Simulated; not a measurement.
## Response to strain in SnSe2

Take SnSe₂ in the CdI2 type structure (space group P-3m1, No. 164; a = 3.794 Å, c = 5.744 Å; layered, stacked along the Cartesian z axis) as the base. Axes: x lies along a and z along c of the hexagonal cell.

Strains are applied to the cell and any free atomic positions relax.

All numbers come from plane-wave PAW DFT at the PBEsol-D3(BJ) level (unnamed code 420 eV), scalar-relativistic without spin-orbit coupling.

Candidates:
(a) uniaxial strain ε_xx = +1.00 %
(b) uniaxial strain ε_xx = +0.50 %
(c) uniaxial strain ε_xx = +2.00 %

Notes on the quantities. energy relative to the base: free energy F.

Problem. Order them by energy relative to the base, highest first.

Solution. (c) uniaxial strain ε_xx = +2.00 % (+3.2 meV/atom), (a) uniaxial strain ε_xx = +1.00 % (+0.8 meV/atom), (b) uniaxial strain ε_xx = +0.50 % (+0.2 meV/atom)

A case with no gap was solved on a k-mesh chosen for an insulator, which is coarse for it. No phonon test of stability was made. The final runs are not spin-polarised.
